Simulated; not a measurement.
Step 2 of the relaxation of N on the Ta site in rock-salt TaN, charge 0: positions (Å) and forces (eV/Å). The numbers are results of PBE, PAW (plane waves to 420 eV), not measurements. 4×4×4 shifted k-points, no spin polarisation. The relaxation began from host sites. No random moves were made, so the site's symmetry is held.

```
64
Lattice="8.8344 0.0000 0.0000 0.0000 8.8344 0.0000 0.0000 0.0000 8.8344" Properties=species:S:1:pos:R:3:forces:R:3 pbc="T T T"
N      0.0000     0.0000     0.0000    0.0000    0.0000    0.0000
Ta     0.0000     2.1839     2.1839    0.0000   -0.2419   -0.2419
Ta     2.1839     0.0000     2.1839   -0.2419    0.0000   -0.2419
Ta     2.1839     2.1839     0.0000   -0.2419   -0.2419    0.0000
N      0.0000     0.0000     2.2031    0.0000    0.0000    0.0894
N      0.0000     2.2031     0.0000    0.0000    0.0894    0.0000
N      2.2031     0.0000     0.0000    0.0894    0.0000    0.0000
N      2.2038     2.2038     2.2038    0.0362    0.0362    0.0362
Ta     0.0000     0.0000     4.4172    0.0000    0.0000    0.0000
Ta     0.0000     2.1839     6.6504    0.0000   -0.2419    0.2419
Ta     2.1839     0.0000     6.6504   -0.2419    0.0000    0.2419
Ta     2.2088     2.2088     4.4172    0.0585    0.0585    0.0000
N      0.0000     0.0000     6.6312    0.0000    0.0000   -0.0894
N      0.0000     2.2016     4.4172    0.0000    0.0285    0.0000
N      2.2016     0.0000     4.4172    0.0285    0.0000    0.0000
N      2.2038     2.2038     6.6306    0.0362    0.0362   -0.0362
Ta     0.0000     4.4172     0.0000    0.0000    0.0000    0.0000
Ta     0.0000     6.6504     2.1839    0.0000    0.2419   -0.2419
Ta     2.2088     4.4172     2.2088    0.0585    0.0000    0.0585
Ta     2.1839     6.6504     0.0000   -0.2419    0.2419    0.0000
N      0.0000     4.4172     2.2016    0.0000    0.0000    0.0285
N      0.0000     6.6312     0.0000    0.0000   -0.0894    0.0000
N      2.2016     4.4172     0.0000    0.0285    0.0000    0.0000
N      2.2038     6.6306     2.2038    0.0362   -0.0362    0.0362
Ta     0.0000     4.4172     4.4172    0.0000    0.0000    0.0000
Ta     0.0000     6.6504     6.6504    0.0000    0.2419    0.2419
Ta     2.2088     4.4172     6.6256    0.0585    0.0000   -0.0585
Ta     2.2088     6.6256     4.4172    0.0585   -0.0585    0.0000
N      0.0000     4.4172     6.6327    0.0000    0.0000   -0.0285
N      0.0000     6.6327     4.4172    0.0000   -0.0285    0.0000
N      2.2088     4.4172     4.4172    0.0165    0.0000    0.0000
N      2.2038     6.6306     6.6306    0.0362   -0.0362   -0.0362
Ta     4.4172     0.0000     0.0000    0.0000    0.0000    0.0000
Ta     4.4172     2.2088     2.2088    0.0000    0.0585    0.0585
Ta     6.6504     0.0000     2.1839    0.2419    0.0000   -0.2419
Ta     6.6504     2.1839     0.0000    0.2419   -0.2419    0.0000
N      4.4172     0.0000     2.2016    0.0000    0.0000    0.0285
N      4.4172     2.2016     0.0000    0.0000    0.0285    0.0000
N      6.6312     0.0000     0.0000   -0.0894    0.0000    0.0000
N      6.6306     2.2038     2.2038   -0.0362    0.0362    0.0362
Ta     4.4172     0.0000     4.4172    0.0000    0.0000    0.0000
Ta     4.4172     2.2088     6.6256    0.0000    0.0585   -0.0585
Ta     6.6504     0.0000     6.6504    0.2419    0.0000    0.2419
Ta     6.6256     2.2088     4.4172   -0.0585    0.0585    0.0000
N      4.4172     0.0000     6.6327    0.0000    0.0000   -0.0285
N      4.4172     2.2088     4.4172    0.0000    0.0165    0.0000
N      6.6327     0.0000     4.4172   -0.0285    0.0000    0.0000
N      6.6306     2.2038     6.6306   -0.0362    0.0362   -0.0362
Ta     4.4172     4.4172     0.0000    0.0000    0.0000    0.0000
Ta     4.4172     6.6256     2.2088    0.0000   -0.0585    0.0585
Ta     6.6256     4.4172     2.2088   -0.0585    0.0000    0.0585
Ta     6.6504     6.6504     0.0000    0.2419    0.2419    0.0000
N      4.4172     4.4172     2.2088    0.0000    0.0000    0.0165
N      4.4172     6.6327     0.0000    0.0000   -0.0285    0.0000
N      6.6327     4.4172     0.0000   -0.0285    0.0000    0.0000
N      6.6306     6.6306     2.2038   -0.0362   -0.0362    0.0362
Ta     4.4172     4.4172     4.4172    0.0000    0.0000    0.0000
Ta     4.4172     6.6256     6.6256    0.0000   -0.0585   -0.0585
Ta     6.6256     4.4172     6.6256   -0.0585    0.0000   -0.0585
Ta     6.6256     6.6256     4.4172   -0.0585   -0.0585    0.0000
N      4.4172     4.4172     6.6255    0.0000    0.0000   -0.0165
N      4.4172     6.6255     4.4172    0.0000   -0.0165    0.0000
N      6.6255     4.4172     4.4172   -0.0165    0.0000    0.0000
N      6.6306     6.6306     6.6306   -0.0362   -0.0362   -0.0362
```

The cell's energy here lies 0.17 eV above the relaxed end, reached after 11 steps.
